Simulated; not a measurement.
The crystal is rocksalt MgO, described in an orthorhombic cell larger than the primitive one.

The decay constant κ of evanescent states in the gap governs leakage through a thin film.

```
CELL_PARAMETERS angstrom
      2.97527     0.00000     0.00000
      0.00000     8.41535     0.00000
      0.00000     0.00000     2.97525
ATOMIC_POSITIONS crystal
  Mg 0.75000 0.12500 0.25000
  Mg 0.25000 0.37500 0.75000
  Mg 0.25000 0.87500 0.75000
  Mg 0.75000 0.62500 0.25000
  O  0.75000 0.87500 0.25000
  O  0.25000 0.62500 0.75000
  O  0.25000 0.12500 0.75000
  O  0.75000 0.37500 0.25000
```

The cell was relaxed by PBE-D3(BJ).

Transport runs along the normal of the first two printed cell vectors, which is a face diagonal of the cubic rocksalt cell.

No gap correction and no spin-orbit coupling; mid-gap is the computed energy nearest the middle.

Q: Give the band gap and the smallest decay constant κ at mid-gap that r2SCAN yields.

A: Gap 5.66 eV on a 10×4×10 mesh; κ = 0.359 1/Å, at the zone centre.
